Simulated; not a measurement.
The parent structure is TiAl$_{3}$ (space group I4/mmm, No. 139; a = 3.8459 Å, c = 8.6199 Å). Axes: x, y, z lie along a, b, c of the conventional cell.

Level of theory: DFT with PBE, PAW potentials and a 420 eV plane-wave cutoff, no spin-orbit coupling.

Before the change:

```
Item                             Value
-----------------------------  -------
Shortest interatomic distance  2.719 Å
Pressure                       0.0 GPa
```

One thing is altered: tensile biaxial strain of 1.91 % in the plane normal to [001], as in epitaxy on a mismatched substrate; the out-of-plane cell vector and the atoms relax.

Problem. Estimate the effect on the shortest interatomic distance, pressure and energy relative to the base.

Solution. The shortest interatomic distance grows by 0.052 Å (2.719 Å → 2.771 Å); the pressure (mean of the normal stresses, compression positive) goes from zero to -3.0 GPa; the energy increases by 8.9 meV/atom.

Without a gap, meshes like the base's 17×17×17 leave anisotropic stresses uncertain by several tenths of a GPa, and small strain energies with them. Stability against distortions was not tested. All final runs are without spin polarisation.
